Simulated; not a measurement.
Lattice thermal conductivity of CdS in the wurtzite structure

Method: the phonon Boltzmann equation with three-phonon and isotope scattering; LDA functional, plane-wave PAW; third-order constants from a 72-atom supercell out to 5.3 Å, harmonic mesh 6×6×2, k mesh 6×6×4, scattering mesh 15×15×9. Dynamical quadrupoles are not included, which affects long acoustic waves in this non-centrosymmetric crystal.

| T (K) | κ_a (W/m/K) | κ_c (W/m/K) | κ_a, relaxation time | κ_c, relaxation time | coherences (mean) |
|---|---|---|---|---|---|
| 100 | 65 | 69 | 62 | 66 | 0.0071 |
| 150 | 41 | 42 | 39 | 40 | 0.013 |
| 200 | 31 | 31 | 29 | 29 | 0.018 |
| 250 | 25 | 24 | 23 | 23 | 0.022 |
| 300 | 21 | 20 | 19 | 19 | 0.025 |
| 400 | 16 | 15 | 15 | 15 | 0.030 |
| 500 | 13 | 12 | 12 | 12 | 0.034 |
| 600 | 11 | 10 | 10 | 10.0 | 0.038 |
| 800 | 8.3 | 7.9 | 7.7 | 7.6 | 0.045 |
| 1000 | 6.8 | 6.4 | 6.2 | 6.1 | 0.051 |

- mean free path below which half of κ is carried at 300 K = 150 nm
- highest phonon frequency = 9.3 THz
- exponent n of κ ∝ T⁻ⁿ above 300 K = 0.94

Supercell, cutoff and meshes were set by a common rule and not converged for this crystal in particular.

No phase change or melting is allowed for: the numbers belong to this structure as given.
